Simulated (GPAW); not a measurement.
A worked fit of the energy against the vacuum, with one run withheld: the (110) slab of CsCl (cut from a parent of space group no. 221; 4 atoms in the cell)

```xyz
4
Lattice="4.1406 0.0000 0.0000 0.0000 5.8557 0.0000 0.0000 0.0000 32.9278" Properties=species:S:1:pos:R:3 pbc="T T T"
Cs     0.0000     1.4639    15.0000
Cl     2.0703     4.3918    15.0000
Cs     0.0000     4.3918    17.9278
Cl     2.0703     1.4639    17.9278
```

Level of theory: PBE, GPAW PAW datasets PBE (gpaw-data 1.0.1) (plane waves; GPAW).

Base settings: mode = pw; ecut = 600 eV; xc = PBE; kpts = 3 2 1; mesh shift (steps) = 0 0 0; occupations.name = fermi-dirac; occupations.width = 0.02 eV; nbands = -10; convergence.forces = 0.001 eV/Å; symmetry.symmorphic = false. In these runs: nbands = -6; convergence.bands = -4.

The last step of the ladder, which sets the zero, is vacuum between outermost atoms (Å) = 30.0.

The starting cell has typed, rounded lattice constants, without a prior relaxation at this level. The slab is cut from that crystal, and its faces are unrelaxed. Its lattice was rescaled by up to half a per cent. Spin polarisation is off, though cut faces can carry moments; a gap of a slab can lie between surface states.

The differences are negative here: closer images bind.

An empirical form: the interaction of two facing surfaces decays exponentially with the gap, by the tails of the wave functions or, on ionic faces, by the in-plane pattern of charges: ln|ΔF| = a + b·d. One k-point is taken across the vacuum.

| vacuum (Å) | size of F less the last step's (meV/atom) | ln of it |
|---|---|---|
| 4.0 | 60.24 | 4.098 |
| 5.0 | 18.80 | 2.934 |
| 6.0 | ? | ? |
| 7.0 | 1.70 | 0.531 |
| 8.0 | 0.56 | -0.580 |

### Question
Fit the line to the 4 rows given and predict the withheld one.

### Answer
Means: x̄ = 6.0000, ȳ = 1.7457. Σ(x − x̄)(y − ȳ) = -11.76 and Σ(x − x̄)² = 10.00, so b = -1.176 and a = ȳ − b·x̄ = 8.8017; the decay length is 0.85 Å. The largest residual of the fitted rows is 0.039. At x = 6.0 the line gives 1.746, that is 5.73 meV/atom. The run gave 5.55 meV/atom, a miss of 0.18 meV/atom (3 %). The table is a window of a longer ladder. The rows were chosen because the form fits them, the withheld one included, so this shows the method and is no test of the form.

Left out of this page: 6 runs of the series outside the window shown, repeating another row's setting, or not comparable.
